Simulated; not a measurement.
Results of r²SCAN (plane waves, PAW) for SiO2 (Fd-3m, No. 227, 6 atoms in the cell; start mp-8352; a measured phase of this formula has another space group).

Numerical settings: plane-wave cutoff 560 eV, 8×8×8 k mesh, Fermi–Dirac smearing 0.01 eV, scalar-relativistic PAW data made under PBE.

Cell (relaxed at this level):

```xyz
6
Lattice="0.0000 3.7009 3.7009 3.7009 0.0000 3.7009 3.7009 3.7009 0.0000" Properties=species:S:1:pos:R:3 pbc="T T T"
Si     1.8505     1.8505     1.8505
Si     0.0000     0.0000     0.0000
O      2.7757     2.7757     0.9252
O      2.7757     0.9252     2.7757
O      0.9252     0.9252     0.9252
O      0.9252     2.7757     2.7757
```

Q: Estimate the band gap and bulk modulus that the calculation returns.

A: 
- band gap = 6.05 eV (on the SCF k mesh)
- bulk modulus = 158 GPa

Note: the relaxation could not lower the start's symmetry, so the cell can be a saddle point above a distorted one; the bulk modulus is −V dP/dV from two relaxed cells at ±2 % in volume.

Computed values are for the static lattice.

A start named mp-… is a Materials Project structure, which need not be a measured phase.

The program is a quantum-chemistry and plane-wave code.
